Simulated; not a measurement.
## Stackings of Y-slab on WTe2

Shifts are of the upper layer in fractions of its own cell; each row is held in its registry by symmetry or ends near it. The vacuum step is the top level less the bottom one. Sheets (WTe2 trigonal-prismatic (1H), a metastable form; the planes next to the gap being Te below and Y above; layers strained to one cell).

Levels used, each named beside its values: PBE+D3(BJ) (plane waves to 420 eV, PAW); PBE (plane waves to 420 eV, PAW); r2SCAN (plane waves to 500 eV, PAW). Geometries and values that name no level are of the first. Scalar-relativistic, without spin–orbit coupling; with elements this heavy it can move edges by tenths of an eV. A dipole correction is on.

```csv
registry and contact,space group,spacing (Å),energy over the lowest (meV/Å²),vacuum step (eV)
"antiparallel, shifted by (1/3,2/3), started at 2.9 Å; facing atoms over hollows or bridges",P3m1,2.65,___,-0.52
"antiparallel, shifted by (2/3,1/3), started at 2.9 Å; facing atoms over hollows or bridges",P3m1,2.42,3.5,-0.29
"parallel, no shift, started at 2.9 Å; facing atoms over hollows or bridges",P3m1,2.41,0.0,-0.35
"parallel, shifted by (1/3,2/3), started at 2.9 Å; facing Y atop Te",P3m1,3.11,36.4,-0.54
"parallel, shifted by (2/3,1/3), started at 2.9 Å; facing atoms over hollows or bridges",P3m1,2.66,26.4,-0.49
```

Q: Complete the blanks.

A: 
- antiparallel, shifted by (1/3,2/3), started at 2.9 Å; facing atoms over hollows or bridges, energy over the lowest (meV/Å²): 28.2
